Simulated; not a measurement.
One thermal frame of NiSi2 (fluorite type), cell Si64Ni32, with the crystal as the starting point [in the run: it stayed crystalline; mean temperature 302 K (target 300 K); density 4.65 g/cm³, volume +4 % from the start crystal's], 300 K, computed (plane waves, PAW) at several levels on the same positions and k-sampling (one point, (1/4, 1/4, 1/4)); no spin polarisation or spin-orbit coupling.

The frame comes from MD with PBE. The base level is PBE (cutoff 420 eV), whose static pressure on this k-sampling is -0.5 GPa. On the run's last frame a denser k-mesh moved the forces by 0.052 eV/Å rms, the static pressure by -0.06 GPa and the free energy by -6 meV/atom, which is about how far such values are converged. That check is the base level's. Differences between levels on one k-sampling err less than the absolute values. Cutoffs of the other levels: 500 eV for r2SCAN, the files' default (420 eV for most) otherwise. Volume per atom 13.66 Å³.

```tsv
level	static pressure less the base's (GPa)	rms force change from the base (eV/Å)	cost
PBE	0	0	(base)
r2SCAN	?	0.03	(not compared)
```

Question: Complete the blanks.

Answer: 
- r2SCAN, static pressure less the base's (GPa): -5.2

The program is a quantum-chemistry and plane-wave code.
